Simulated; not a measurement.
The parent structure is ZrSe2 in the CdI2 type structure (space group P-3m1, No. 164; a = 3.660 Å, c = 5.841 Å; layered, stacked along the Cartesian z axis; relaxed with 0.1 eV smearing). Axes: x lies along a and z along c of the hexagonal cell.

Level of theory: DFT with PBEsol-D3(BJ), PAW potentials and a 420 eV plane-wave cutoff, scalar-relativistic without spin-orbit coupling.

Base values:

* **Volume per atom**: 22.59 Å³

One thing is altered: tensile biaxial strain of 2.50 % in the plane normal to [001], as in epitaxy on a mismatched substrate; the out-of-plane cell vector and the atoms relax.

**Question.** How does this affect the volume per atom?

**Answer.** The volume per atom goes up by 0.90 Å³ to 23.49 Å³.

No phonon test of stability was made. All final runs are without spin polarisation.
